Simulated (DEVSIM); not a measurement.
System: TaN/Ta2O5/p-InP capacitor, at 300 K.

```tsv
layer (left to right)	material	thickness (nm)	Na (cm⁻³)
1	Ta2O5	9.30	-
2	InP	12000	2.8e15
```

Metal gate on the left, work function 4.4 eV. Fixed charge at the semiconductor interface 6.1e10 cm⁻² (in units of +e); no interface traps.

This is a model device: material constants are rounded textbook-type values typed into the input, and sizes, dopings and lifetimes were drawn at random. Values at 300 K.

| parameter | Ta2O5 | InP |
|---|---|---|
| gap (eV) | 4.4 | 1.344 |
| affinity (eV) | 3.3 | 4.38 |
| permittivity | 24 | 12.5 |
| Nc (cm⁻³) | - | 5.7e17 |
| Nv (cm⁻³) | - | 1.1e19 |

Model (solved in DEVSIM): 1D Poisson equation in equilibrium, Boltzmann statistics, complete ionisation; no quantum confinement or tunnelling. Metal contacts follow the ideal Schottky-Mott rule: no Fermi-level pinning, no interface dipoles.

Problem. Tabulate band edges, carrier densities and field at -0.5 V on the gate.

Solution. Energies count from the Fermi level of the right contact; mesh points crowd at the junctions.

```
x (μm)    Ec (eV)  Ev (eV)  n (cm⁻³)  p (cm⁻³)  field (V/cm)
--------  -------  -------  --------  --------  ------------
0.000       1.600   -2.800     < 1e2     < 1e2          6700
0.001529    1.601   -2.799     < 1e2     < 1e2          6700
0.004554    1.603   -2.797     < 1e2     < 1e2          6700
0.007559    1.605   -2.795     < 1e2     < 1e2          6700
0.009562    0.527   -0.817     8.1e8    210000         22000
0.01169     0.531   -0.813     6.7e8    250000         22000
0.01701     0.543   -0.801     4.3e8    380000         21000
0.03718     0.585   -0.759     8.5e7   2000000         21000
0.08066     0.670   -0.674   3100000     5.3e7         19000
0.1892      0.850   -0.494      3000    5.5e10         14000
0.4603      1.092   -0.252     < 1e2    6.5e14          3800
1.489       1.130   -0.214     < 1e2    2.8e15           ≈ 0
3.706       1.130   -0.214     < 1e2    2.8e15           ≈ 0
8.015       1.130   -0.214     < 1e2    2.8e15           ≈ 0
10.83       1.130   -0.214     < 1e2    2.8e15           ≈ 0
11.52       1.130   -0.214     < 1e2    2.8e15           ≈ 0
11.81       1.130   -0.214     < 1e2    2.8e15           ≈ 0
11.93       1.130   -0.214     < 1e2    2.8e15           ≈ 0
11.99       1.130   -0.214     < 1e2    2.8e15           ≈ 0
12.00       1.130   -0.214     < 1e2    2.8e15           ≈ 0
12.01       1.130   -0.214     < 1e2    2.8e15           ≈ 0
12.01       1.130   -0.214     < 1e2    2.8e15           ≈ 0
```
